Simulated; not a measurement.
Computed with PBE (plane waves to 420 eV, PAW).

Planar average of the electrostatic potential across the slab, in eV from the Fermi level, for I on the 1x1 (111) surface of fcc Ag, one in a 1x1 cell, started at the site 'top Ag':

| z (Å) | V (eV) |
|---|---|
| 5.30 | 4.45 |
| 5.59 | 4.45 |
| 5.89 | 4.45 |
| 6.18 | 4.45 |
| 6.48 | 4.44 |
| 6.77 | 4.43 |
| 7.07 | 4.40 |
| 7.36 | 4.34 |
| 7.66 | 4.21 |
| 7.95 | 3.94 |
| 8.24 | 3.38 |
| 8.54 | 2.15 |
| 8.83 | -1.03 |
| 9.13 | -6.25 |
| 9.42 | -10.59 |
| 9.72 | -12.01 |
| 10.01 | -9.99 |
| 10.31 | -5.37 |
| 10.60 | -0.64 |
| 10.89 | 0.95 |
| 11.19 | -1.08 |
| 11.48 | -5.98 |
| 11.78 | -10.41 |
| 12.07 | -12.10 |
| 12.37 | -10.34 |
| 12.66 | -5.87 |
| 12.96 | -0.99 |
| 13.25 | 0.91 |
| 13.54 | -0.96 |
| 13.84 | -5.82 |
| 14.13 | -10.31 |
| 14.43 | -12.09 |
| 14.72 | -10.43 |
| 15.02 | -6.02 |
| 15.31 | -1.12 |
| 15.61 | 0.89 |
| 15.90 | -0.80 |
| 16.19 | -5.59 |
| 16.49 | -10.16 |
| 16.78 | -12.08 |
| 17.08 | -10.56 |
| 17.37 | -6.18 |
| 17.67 | -1.02 |
| 17.96 | 2.00 |
| 18.26 | 3.02 |
| 18.55 | 3.09 |
| 18.84 | 2.18 |
| 19.14 | -0.51 |
| 19.43 | -5.70 |
| 19.73 | -8.75 |
| 20.02 | -8.39 |
| 20.32 | -8.17 |
| 20.61 | -8.87 |
| 20.91 | -6.85 |
| 21.20 | -1.71 |
| 21.49 | 1.75 |
| 21.79 | 3.11 |
| 22.08 | 3.68 |
| 22.38 | 3.91 |
| 22.67 | 4.01 |
| 22.97 | 4.05 |
| 23.26 | 4.06 |
| 23.56 | 4.07 |
| 23.85 | 4.07 |
| 24.14 | 4.07 |
| 24.44 | 4.08 |

Model: 5-atom slab, 7.1 Å thick at the start under the adsorbate (thin: gaps and levels are the slab's own), 12x12x1 mesh, Fermi-Dirac 0.1 eV, dipole correction, 2 atoms held, the rest relaxed; start symmetry kept, larger cells not searched; no spin, no spin-orbit, no U, no dispersion correction. At the end the iodine stands 3.41 Å above the nearest Ag atom, clearly longer than an Ag–I bond. The full layer is a hypothetical, crowded one, with iodine atoms only 2.93 Å apart, and is unstable by 0.85 eV an atom against the clean slab and I₂ molecules. In PBE it is, or lies within 0.03 eV of, the lowest of the starts that converged.

Task: The surface cell has an area of 7.45 Å². What dipole along the normal does the step between the two vacuum levels imply?

Result: the top vacuum level lies 0.38 eV below the bottom one; p = −ε₀ A ΔV (ε₀ = 0.005526 e/(V·Å)) gives 0.02 e·Å a cell.
